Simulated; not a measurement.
Base system: CdSe in the zinc blende structure (space group F-43m, No. 216; a = 6.1963 Å). Axes: x, y, z lie along the cube axes.

Calculations: PBE, PAW, 420 eV (scalar-relativistic without spin-orbit coupling).

Free-standing slabs (2 atom(s) a layer) normal to [110] with 15 Å of vacuum; in-plane cell held at bulk.

One change was made to it. Results:

The band gap grows by 0.86 eV, from 0.49 eV to 1.35 eV; the valence-band top at Γ (three highest levels, from the VBM) goes from 0.00, 0.00, 0.00 eV to 0.00, -0.25, -0.33 eV; the gap character amounts to direct at Γ; the excess energy per area of both faces (slab less bulk energy over the cell's area: twice a surface energy) is 0.52 J/m².

Which change produced these results?
A. 3 layers
B. 6 layers
C. 4 layers
D. 7 layers
E. 2 layers

C, 4 layers. For comparison, the band gap in the other runs: 2 layers gives 1.88 eV; 7 layers gives 1.04 eV; 3 layers gives 1.46 eV; 6 layers gives 1.12 eV.

The excess energy carries the mismatch between the slab's and the bulk's meshes. No phonon test of stability was made. Labels are those of the standard path for the cell's own space group.
